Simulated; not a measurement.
(InSb)1/(CdTe)5 zinc blende (110) superlattice on InSb (the substrate's cell is 0.3 % off cubic on its mesh, so the two in-plane strains differ)

A (110) superlattice of 1 layers of InSb and 5 of CdTe (both in the zinc blende type), in-plane lattice that of InSb; the cell holds In1Sb1Cd5Te5; the substrate's cell, relaxed on its own mesh, departs from cubic by 0.3 %.

These are PBE (plane waves to 420 eV, PAW) values and carry that method's errors. Scalar-relativistic, without spin–orbit coupling; with elements this heavy it can move edges by tenths of an eV. Its k-point mesh 7×5×2, Fermi–Dirac width 0.01 eV.

- period: 14.07 Å
- in-plane lattice vector: 4.696 Å
- strain of bulk CdTe held on this lattice, in plane and along the normal: +0.37 and +0.11 %, then -0.18 %
- PBE gap of the superlattice over the mesh and listed points off it: 0.32 eV

```xyz
12
Lattice="4.6965 0.0000 0.0000 0.0000 6.6248 0.0000 0.0000 0.0000 14.0655" Properties=species:S:1:pos:R:3 pbc="T T T"
In     0.0000     0.0339     0.0000
Sb     2.3482     1.6250     0.0000
Cd     2.3482     3.2461     2.2939
Te     0.0000     4.9534     2.3553
Cd     0.0000     0.0341     4.6932
Te     2.3482     1.6784     4.7039
Cd     2.3482     3.3398     7.0327
Te     0.0000     4.9887     7.0327
Cd     0.0000     0.0341     9.3723
Te     2.3482     1.6784     9.3616
Cd     2.3482     3.2461    11.7716
Te     0.0000     4.9534    11.7102
```
